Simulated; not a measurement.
**Equilibrium lattice constant a of rock-salt SiC (model structure) at several levels of theory**

No measured value is used here.

| level (code) | value (Å) |
|---|---|
| LDA | 4.006 |
| PBE | 4.058 |
| rVV10 | [?] |
| r²SCAN | 4.027 |
| HSE06 | 4.008 |

Complete the blanks.


- rVV10, value (Å): 4.078

HSE06: hybrids on metals are sensitive to the k mesh and can open a false gap. K meshes differ between the levels. The program's density-functional and Hartree–Fock values are scalar-relativistic unless marked +SOC, with PAW data made under PBE.

A model structure was made by putting elements into a prototype or built by hand; it is no filed structure, need not be a known phase, and can be a saddle point held by its symmetry.
